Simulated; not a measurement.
## Ga interstitial (metastable zinc-blende GaN host)

All values below come from PBE, PAW (plane waves to 420 eV). Cell: 64 sites, 2×2×2; final energies on a 2×2×2 shifted mesh. Site at the start: void with 4N nearest. A cell of this size leaves errors of a few tenths of an eV. The semilocal functional narrows the gap, so deep levels can fall outside it. Spin–orbit coupling is left out. Each state is the lowest found from its start.

Formation energies E_f are those of the neutral cell. Chemical conditions: Ga-rich (Δμ(Ga) = 0.00 eV; only phases computed here count, gases as isolated molecules at 0 K); N-rich (Δμ(Ga) = -0.87 eV; only phases computed here count, gases as isolated molecules at 0 K). Reference phases: Ga: alpha gallium.

The name describes the start; the neighbours show where the added atom ended.

```csv
charge,moment (μB),largest move off a lattice site (Å),neighbours of the added atom at the end (Å),"E_f, Ga-rich (eV)","E_f, N-rich (eV)"
+3,not spin-polarised,0.25,"N 1.93, N 1.93, N 1.93, N 1.93",–,–
+2†,fractional,0.25,"N 1.94, N 1.94, N 1.94, N 1.94",–,–
+1,not spin-polarised,0.24,"N 1.96, N 1.96, N 1.96, N 1.96",–,–
0†,quenched,0.55,"N 2.04, N 2.04, N 2.18, N 2.18, Ga 2.22",8.63,9.50
```

† Not settled in this cell, so no level is given: charge +2: fractional moment; charge 0: a level filled in part. The formation energies are those of this unsettled neutral state, so they are rough.

Starting moments that weren't kept: charge 0 began with 1 μB and ended with 0.0.

Each charge was run from one start only, in this void, so a lower arrangement may exist.
